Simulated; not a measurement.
Take SiSe$_{2}$ (space group Ibam, No. 72; a = 6.299 Å, b = 9.307 Å, c = 5.856 Å; made of chains) as the base.

All numbers come from PBEsol (PAW; 420 eV plane waves; spin-orbit coupling left out), earlier PAW set.

For the base:

| Item | Value |
|---|---|
| Gap character | indirect, Σ₀–Γ (11 % along) → X |
| Band gap | 1.66 eV |

One thing is altered: full substitution Se → S; the structure is relaxed again.

Problem. How does this affect the gap character?

Solution. The gap stays indirect, now Σ₀–Γ (11 % along) → G₀–X (50 % along) (base: Σ₀–Γ (11 % along) → X).

Problem. What does the calculation give for the band gap after the change?

Solution. The band gap rises by 1.16 eV, from 1.66 eV to 2.82 eV.

Stability against distortions was not tested. No dispersion term is included in the PBEsol runs.
